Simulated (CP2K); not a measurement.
# Short convergence ladders for a (111) slab of BaF2 (cut from a parent of space group no. 225; 6 atoms in the cell)

```yaml
crystal:
  lattice:
    - [4.37091, 0.00000, 0.00000]
    - [2.18546, 3.78532, 0.00000]
    - [0.00000, 0.00000, 19.35318]
  atoms:
    - { symbol: Ba, position: [0.00000, 0.00000, 0.40780] }
    - { symbol: Ba, position: [0.33333, 0.33333, 0.59220] }
    - { symbol: F, position: [0.66667, 0.66667, 0.36170] }
    - { symbol: F, position: [0.33333, 0.33333, 0.45390] }
    - { symbol: F, position: [0.00000, 0.00000, 0.54610] }
    - { symbol: F, position: [0.66667, 0.66667, 0.63830] }
```

Base method: PBE, GPW, DZVP-MOLOPT-SR-GTH basis, GTH-PBE potentials (GTH_POTENTIALS) (CP2K).

Base settings: CUTOFF = 550 Ry; REL_CUTOFF = 60 Ry; SMEAR/METHOD = FERMI_DIRAC; ELECTRONIC_TEMPERATURE = 116.05 K; KPOINTS/SCHEME = MONKHORST-PACK 3 3 1; XC_FUNCTIONAL = PBE; Ba/BASIS_SET = DZVP-MOLOPT-SR-GTH; Ba/POTENTIAL = GTH-PBE-q10; F/BASIS_SET = DZVP-MOLOPT-SR-GTH; F/POTENTIAL = GTH-PBE-q7.

Core times come from one kind of shared machine, to one figure; runs under 30 s give none.

**The vacuum**

The mesh stays at the base's, so the ladder's end is converged at best in this setting alone.

Only quantities that move along the ladder and can be compared are tabulated; forces are left out, as grid noise moves with the cell.

```tsv
vacuum between outermost atoms (Å)	free energy less the last step's (meV/atom)	gap on the mesh (eV)	core time / last (rough)
3.0	18.78	5.580	0.2
4.0	2.02	5.794	0.2
5.0	-0.74	5.923	0.2
6.0	-0.33	6.099	0.2
7.0	-1.57	6.249	0.2
8.0	0.18	6.336	0.2
10.0	0.63	6.391	0.3
12.0	0.21	6.396	0.3
14.0	-0.24	6.398	0.5
17.0	0.09	6.396	0.4
20.0	-0.42	6.397	0.6
30.0	0.00	6.397	1
```

Smallest vacuum between outermost atoms (Å) that holds the gap on the mesh within 0.02 eV of the last step, with all finer ones: 10.0, at about 0.3 of the last step's time; the step before is off by 0.061 eV.

Smallest vacuum between outermost atoms (Å) that holds the free energy within 5 meV/atom of the last step, with all finer ones: 4.0, at about 0.2 of the last step's time; the step before is off by 19 meV/atom.

**The k-point mesh**

Moved along: GAMMA_CENTERED.

Only quantities that move along the ladder and can be compared are tabulated.

```tsv
KPOINTS/SCHEME	free energy less the last step's (meV/atom)	largest difference of a force vector from the last step's (eV/Å)	gap on the mesh (eV)
MONKHORST-PACK 2 2 1	11.48	0.059	6.377
MONKHORST-PACK 3 3 1	0.20	0.002	6.398
MONKHORST-PACK 4 4 1	-0.01	0.000	6.392
MONKHORST-PACK 5 5 1	0.00	0.000	6.379
MONKHORST-PACK 6 6 1	0.00	0.000	6.384
MONKHORST-PACK 8 8 1	0.00	0.000	6.385
MONKHORST-PACK 9 9 1	0.00	0.000	6.381
MONKHORST-PACK 10 10 1	0.00	0.000	6.379
MONKHORST-PACK 12 12 1	0.00	0.000	6.381
MONKHORST-PACK 14 14 1	0.00	0.000	6.379
MONKHORST-PACK 16 16 1	0.00	0.000	6.379
```

Coarsest KPOINTS/SCHEME that holds the free energy within 1 meV/atom of the last step, with all finer ones: MONKHORST-PACK 3 3 1; the step before is off by 11 meV/atom.

Coarsest KPOINTS/SCHEME that holds the forces within 0.005 eV/Å of the last step, with all finer ones: MONKHORST-PACK 3 3 1; the step before is off by 0.059 eV/Å.

The gap on the mesh jumps up and down from mesh to mesh; it is no smooth measure of convergence.

**The cutoff of the density grid**

The mesh stays at the base's, so the ladder's end is converged at best in this setting alone.

Only quantities that move along the ladder and can be compared are tabulated.

| CUTOFF | free energy less the last step's (meV/atom) | largest difference of a force vector from the last step's (eV/Å) | gap on the mesh (eV) | core time / last (rough) |
|---|---|---|---|---|
| 280 Ry | -22.92 | 0.429 | 6.379 | 0.2 |
| 330 Ry | -16.27 | 0.391 | 6.388 | 0.3 |
| 380 Ry | -9.51 | 0.351 | 6.391 | 0.3 |
| 470 Ry | -3.74 | 0.297 | 6.393 | 0.4 |
| 550 Ry | -0.56 | 0.195 | 6.398 | 0.6 |
| 660 Ry | -0.88 | 0.170 | 6.396 | 0.6 |
| 820 Ry | -0.65 | 0.102 | 6.399 | 0.7 |
| 1100 Ry | 0.00 | 0.000 | 6.399 | 1 |

Coarsest CUTOFF that holds the gap on the mesh within 0.01 eV of the last step, with all finer ones: 380 Ry, at about 0.3 of the last step's time; the step before is off by 0.011 eV.

Coarsest CUTOFF that holds the free energy within 2 meV/atom of the last step, with all finer ones: 550 Ry; the step before is off by 3.7 meV/atom.

Coarsest CUTOFF that holds the forces within 0.02 eV/Å: not settled: the last two steps still differ by 0.10 eV/Å, over half the tolerance, so the ladder does not show it.

On the base run: the starting cell has typed, rounded lattice constants, without a prior relaxation at this level. The slab is cut from that crystal, and its faces are unrelaxed. Its lattice was rescaled by up to half a per cent. Spin polarisation is off, though cut faces can carry moments; a gap of a slab can lie between surface states. Values carry the incompleteness of an atom-centred basis.

Left out of this page: 1 run of the series outside the window shown, repeating another row's setting, or not comparable.
